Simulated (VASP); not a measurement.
HfC: stress against strain

HfC (rock salt, Fm-3m, 12.546 Å³/atom and stress up to 0.09 GPa in the relaxed cell, cube axes along x, y and z) under an equal strain ε along x and y, with z held. PBE in VASP (plane waves, PAW), 600 eV, 16×16×16 Γ-centred mesh, Methfessel-Paxton smearing 0.10 eV; ions are relaxed, or left where forces stay under 0.02 eV/Å, within the symmetry of each cell. Stress is positive for a compressed cell.

Here s stands for strain and y for stress xx.

| strain (%) | stress xx (GPa) |
|---|---|
| -3.00 | ? |
| -1.50 | 9.88 |
| -1.00 | 6.35 |
| -0.50 | 3.03 |
| 0.00 | -0.09 |
| 0.50 | -3.04 |
| 1.00 | -5.82 |
| 1.50 | -8.45 |

Taking a straight line for y over the 7 complete rows: Means: s 0, y 0.266. About the means, the sum of products is -42.700 and the sum of squares of s is 7.0000; the slope is their ratio. Least squares gives y = 0.266 - 6.1000·s. Residuals (row less fit): 0.464, -0.016, -0.286, -0.356, -0.256, 0.014, 0.434; standard error 0.368 (degrees of freedom: 5). The slope gives the elastic constants C11 + C12 = about 610 GPa.

What does the fit predict for y at s = -3.00, and how far is the calculated value from it?

y = 0.266 - 6.1000 × (-3.0) = 18.566 GPa. The calculation gives 21.90 GPa, 3.334 GPa above the prediction (11.0 % of the range of y in the table). The row lies outside the fitted rows, so this is an extrapolation. From the scatter of the fitted rows alone, a prediction at this place has a standard error of 0.574 GPa, so the miss is 5.8 times that.

A polynomial of degree 2 through the 12 other runs of the series gives 21.59 there, so most of the miss is curvature that the fit leaves out. In a metal these values are sensitive to mesh and smearing; energies are taken to zero smearing, stresses follow the free energy. Rows are the converged runs of the series near zero and its far end, less any whose ions stayed unrelaxed beside relaxed ones; series whose fitted rows scatter by over a few per cent of the range, as at a crossing or softening among them, aren't shown in this form. Most that stay on the fit to the last digits aren't either.
